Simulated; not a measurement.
Base system: PtAs₂ (space group Pa-3, No. 205; a = 5.980 Å). Axes: x, y, z lie along the cube axes.

Calculations: DFT with PBEsol, PAW potentials and a 420 eV plane-wave cutoff, no SOC.

The change: the cell is compressed by 5.27 % along y with no lateral relaxation; the atoms relax in the strained cell.

### Question
Predict the stress tensor and what it implies for the stiffness.

### Answer
Stress of the strained cell less that of the base (GPa, compression positive):
```
   4.86    0.00    0.00
   0.00   20.06    0.00
   0.00    0.00    4.73
```

Then −Δσ_ii/ε with ε = -0.0527 gives secant stiffness values (nonlinear terms included at this strain): C22 ≈ 381 GPa, C12 ≈ 92 GPa and C23 ≈ 90 GPa.

As a check, the harmonic strain energy −½ V₀ Δσ:ε is 59 meV/atom; the computed energy rise is 56 meV/atom.

Whether these cells are dynamically stable was not tested.
